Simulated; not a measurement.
```xyz
19
Lattice="20.5000 0.0000 0.0000 0.0000 20.0000 0.0000 0.0000 0.0000 2.6555" Properties=species:S:1:pos:R:3 pbc="T T T"
Ru     5.6527    10.0000     0.0000
Ru     7.1496     7.8774     0.0000
Ru     7.1496    12.1226     0.0000
Ru     7.9886     5.7851     1.3277
Ru     7.8855    10.0000     1.3277
Ru     7.9886    14.2149     1.3277
Ru     9.4253     7.8342     1.3277
Ru     9.4253    12.1658     1.3277
Ru    10.2546     5.7667     0.0000
Ru    10.2790    10.0000     0.0000
Ru    10.2546    14.2333     0.0000
Ru    11.8223     7.8491     0.0000
Ru    11.8223    12.1509     0.0000
Ru    12.5033     5.7608     1.3277
Ru    12.6410    10.0000     1.3277
Ru    12.5033    14.2392     1.3277
Ru    14.0967     7.9250     1.3277
Ru    14.0967    12.0750     1.3277
Ru    14.9518    10.0000     0.0000
```

The numbers are results of PBE (plane waves to 420 eV, PAW), not measurements. Mesh 1×1×24. No spin polarisation, so a magnetic state wasn't tested. It repeats along c; a and b span vacuum. A model structure. It keeps the symmetry and period of its start, so it need not be a minimum against all distortions.

**Question.** Say what this body is, and give its properties.

**Answer.** Bare Ru wire along [11-20], 19 atoms a period. An idealised model, cut from the bulk lattice.
| Quantity | Result |
|---|---|
| largest distance between nuclei across the axis | 9.58 Å |
| energy over the bulk Ru | +943 meV/atom |
| PBE gap | none (under 0.01 eV) |
| work function (PBE) | 4.59 eV |
